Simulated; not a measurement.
# A computed series for K2Sn2O3: carrier doping

Start from K₂Sn₂O₃ (space group R-3m, No. 166; a = 6.0216 Å, c = 14.0887 Å (hexagonal axes)).

Carriers are added at fixed cell with a uniform background; the Fermi–Dirac width is that of 300 K.

Calculations: PBEsol, PAW, 420 eV (without spin-orbit coupling).

Notes on the quantities. Fermi level from band edge: Fermi level relative to the doped band's edge (positive inside the band; to 0.05 eV).

```tsv
electron density (10^21 cm⁻³)	Fermi level from band edge (eV)
2	0.55
5	?
7	0.85
10	1.00
```

Problem. Fit E_F = C n^s, fitted as a line in log–log form (a parabolic band gives s = 2/3) to the rows shown and predict the withheld row.

Solution. Least squares on the printed values gives C = 0.43 eV, s = 0.37 (largest residual 0.02 eV); this predicts 0.77 eV, and the run gives 0.75 eV, in agreement.

Charged cell with a jellium background: band edges are those of the host's band count, energies are not comparable with the neutral cell, and many-body gap narrowing is missing. No phonon test of stability was made.
